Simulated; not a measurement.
Start from YNbN3 (a hypothetical crystal, made by putting these elements on the sites of a known structure type; space group R3c, No. 161; a = 5.586 Å, c = 14.045 Å (hexagonal axes); weakly magnetic (sensitive to the mesh)).

The values are results of an electronic-structure code, PBEsol, PAW, cutoff 420 eV, without spin-orbit coupling, not measurements.

Base values:

| Item | Value |
|---|---|
| Band gap | zero |
| Volume per atom | 12.65 Å³ |

Now apply this change: cell and atoms relaxed at a pressure of 10 GPa.

### Question
What does the calculation give for the band gap and volume per atom after the change?

### Answer
The band gap remains zero; the volume per atom falls by 0.66 Å³ (12.65 Å³ → 11.99 Å³).

Other magnetic orders were not ruled out. Load acts through the strain it causes; cell and atoms are relaxed under it. Whether these cells are dynamically stable was not tested. No other phases were tried under pressure.
